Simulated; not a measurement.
A computed series for BAs: element substitutions

The parent structure is BAs in the zinc blende structure (space group F-43m, No. 216; a = 4.8093 Å).

Each row replaces one element on all its sites; cell and atoms are relaxed.

Levels (PAW): PBE (420 eV, no spin-orbit coupling); PBEsol (420 eV, without spin-orbit coupling).

The base cell above is that of PBE; each level relaxes its own structures.

```json
[
 {"case": "As → Au", "band gap, PBE": "zero", "band gap, PBEsol": "zero"},
 {"case": "As → P", "band gap, PBE": "1.25 eV", "band gap, PBEsol": "1.11 eV"},
 {"case": "As → Ga", "band gap, PBE": "zero", "band gap, PBEsol": "zero"}
]
```

The two levels differ by at most about 0.14 eV. They put the cases in the same order.

No phonon test of stability was made. As relaxed here, AuB and GaB are hypothetical phases, not in the database extracts checked. The final runs are not spin-polarised.
